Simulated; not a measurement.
Base system: InAgTe2 in the chalcopyrite structure (space group I-42d, No. 122; a = 6.569 Å, c = 12.999 Å). Axes: x, y, z lie along a, b, c of the conventional cell.

All numbers come from PBE/PAW, no spin-orbit coupling.

Strains are applied to the cell and any free atomic positions relax.

One change was made to it. Results:

The largest internal atomic displacement is 0.017 Å; the energy increases by 0.5 meV/atom; the shortest interatomic distance decreases by 0.002 Å, from 2.813 Å to 2.811 Å; the pressure (mean of the normal stresses, compression positive) remains 0.0 GPa.

### Question
Name the change that was made.
A. tensor shear ε_xz = +2.00 %
B. tensor shear ε_xz = +1.60 %
C. tensor shear ε_xz = +0.80 %

### Answer
C, tensor shear ε_xz = +0.80 %. For comparison, the energy relative to the base in the other runs: tensor shear ε_xz = +1.60 % gives +2.1 meV/atom; tensor shear ε_xz = +2.00 % gives +3.3 meV/atom.

No phonon test of stability was made. All final runs are without spin polarisation.
